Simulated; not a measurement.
# A computed series for Be: pressure series

Base system: Be in the hcp (Mg type) structure (space group P6_3/mmc, No. 194; a = 2.265 Å, c = 3.561 Å).

Cell and atoms are relaxed at each pressure.

Levels (PAW): PBE (420 eV, without spin-orbit coupling); r2SCAN (500 eV, without spin-orbit coupling).

The base cell above is that of PBE; each level relaxes its own structures.

```json
[
 {"case": "pressure −2 GPa", "volume per atom, PBE": "8.04 Å³", "volume per atom, r2SCAN": "8.04 Å³"},
 {"case": "pressure −1 GPa", "volume per atom, PBE": "7.97 Å³", "volume per atom, r2SCAN": "(withheld)"},
 {"case": "pressure 0.3 GPa", "volume per atom, PBE": "7.89 Å³", "volume per atom, r2SCAN": "7.89 Å³"},
 {"case": "pressure 0.7 GPa", "volume per atom, PBE": "7.86 Å³", "volume per atom, r2SCAN": "(withheld)"},
 {"case": "pressure 1.5 GPa", "volume per atom, PBE": "7.81 Å³", "volume per atom, r2SCAN": "7.82 Å³"},
 {"case": "pressure 3 GPa", "volume per atom, PBE": "7.73 Å³", "volume per atom, r2SCAN": "7.73 Å³"},
 {"case": "pressure 5 GPa", "volume per atom, PBE": "7.61 Å³", "volume per atom, r2SCAN": "(withheld)"},
 {"case": "pressure 7.5 GPa", "volume per atom, PBE": "7.48 Å³", "volume per atom, r2SCAN": "(withheld)"},
 {"case": "pressure 10 GPa", "volume per atom, PBE": "7.36 Å³", "volume per atom, r2SCAN": "7.36 Å³"}
]
```

### Question
What belongs in the blanks?

### Answer

- pressure −1 GPa, volume per atom, r2SCAN: 7.97 Å³
- pressure 0.7 GPa, volume per atom, r2SCAN: 7.86 Å³
- pressure 5 GPa, volume per atom, r2SCAN: 7.61 Å³
- pressure 7.5 GPa, volume per atom, r2SCAN: 7.48 Å³

The two levels agree to within 0.01 Å³ at every pressure. They put the cases in the same order.

Load acts through the strain it causes; cell and atoms are relaxed under it. Whether these cells are dynamically stable was not tested. No other phases were tried under pressure.
